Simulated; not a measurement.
Start of a relaxation of (AlN)11/(GaN)4 zinc blende (111) superlattice on GaN (AlN and GaN held in this type, which need not be the stable form):

```xyz
30
Lattice="3.2163 0.0000 0.0000 -1.6082 2.7854 0.0000 0.0000 0.0000 37.7729" Properties=species:S:1:pos:R:3 pbc="T T T"
Al     0.0000     0.0000     0.0000
N      0.0000     0.0000     1.8592
Al     0.0000     1.8570     2.4789
N      0.0000     1.8570     4.3381
Al     1.6082     0.9285     4.9579
N      1.6082     0.9285     6.8171
Al     0.0000     0.0000     7.4368
N      0.0000     0.0000     9.2960
Al     0.0000     1.8570     9.9158
N      0.0000     1.8570    11.7750
Al     1.6082     0.9285    12.3947
N      1.6082     0.9285    14.2539
Al     0.0000     0.0000    14.8737
N      0.0000     0.0000    16.7329
Al     0.0000     1.8570    17.3526
N      0.0000     1.8570    19.2118
Al     1.6082     0.9285    19.8316
N      1.6082     0.9285    21.6908
Al     0.0000     0.0000    22.3105
N      0.0000     0.0000    24.1697
Al     0.0000     1.8570    24.7895
N      0.0000     1.8570    26.6486
Ga     1.6082     0.9285    27.3052
N      1.6082     0.9285    29.2748
Ga     0.0000     0.0000    29.9313
N      0.0000     0.0000    31.9009
Ga     0.0000     1.8570    32.5574
N      0.0000     1.8570    34.5270
Ga     1.6082     0.9285    35.1835
N      1.6082     0.9285    37.1531
```

The numbers are results of PBE (plane waves to 420 eV, PAW), not measurements. No spin–orbit coupling. Its k-point mesh 9×9×1, Fermi–Dirac width 0.01 eV.

Held fixed: cell quantities a, b, angles; free forces relaxed under 0.02 eV/Å.

What does it relax into, and how much energy is released?

The energy falls by 0.176 eV, and the end has space group P3m1, which the start had and the run cannot lower.

```xyz
30
Lattice="3.2163 0.0000 0.0000 -1.6082 2.7854 0.0000 0.0000 0.0000 38.1567" Properties=species:S:1:pos:R:3 pbc="T T T"
Al     0.0000     0.0000    -0.0692
N      0.0000     0.0000     1.8427
Al     0.0000     1.8569     2.4462
N      0.0000     1.8569     4.3570
Al     1.6082     0.9285     4.9606
N      1.6082     0.9285     6.8713
Al     0.0000     0.0000     7.4749
N      0.0000     0.0000     9.3856
Al     0.0000     1.8569     9.9892
N      0.0000     1.8569    11.8999
Al     1.6082     0.9285    12.5035
N      1.6082     0.9285    14.4142
Al     0.0000     0.0000    15.0178
N      0.0000     0.0000    16.9285
Al     0.0000     1.8569    17.5321
N      0.0000     1.8569    19.4428
Al     1.6082     0.9285    20.0463
N      1.6082     0.9285    21.9571
Al     0.0000     0.0000    22.5609
N      0.0000     0.0000    24.4720
Al     0.0000     1.8569    25.0702
N      0.0000     1.8569    26.9712
Ga     1.6082     0.9285    27.6360
N      1.6082     0.9285    29.6064
Ga     0.0000     0.0000    30.2594
N      0.0000     0.0000    32.2318
Ga     0.0000     1.8569    32.8851
N      0.0000     1.8569    34.8569
Ga     1.6082     0.9285    35.5159
N      1.6082     0.9285    37.5006
```
